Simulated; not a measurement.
**Response to strain in ZnGeP2**

Base system: ZnGeP₂ in the chalcopyrite structure (space group I-42d, No. 122; a = 5.424 Å, c = 10.710 Å). Axes: x, y, z lie along a, b, c of the conventional cell.

Strains are applied to the cell and any free atomic positions relax; under biaxial strain the out-of-plane vector relaxes too.

Level of theory: Kohn–Sham DFT with the PBEsol functional, run with PAW and 420 eV plane waves, no SOC.

Notes on the quantities. energy relative to the base: free energy F.

```csv
"biaxial strain, plane normal [001], relaxed out of plane (%)",energy relative to the base (meV/atom)
0,0.0
0.75,?
1.5,3.6
2.25,7.9
3,13.7
```

Fit ΔE = Aε² + Bε³ (ε in %) to the rows shown and predict the withheld row.

Least squares on the printed values gives A = 1.68 and B = -0.051 meV/atom (largest residual 0.0 meV/atom); this predicts 0.9 meV/atom, and the run gives 0.9 meV/atom, in agreement.

Stability against distortions was not tested.
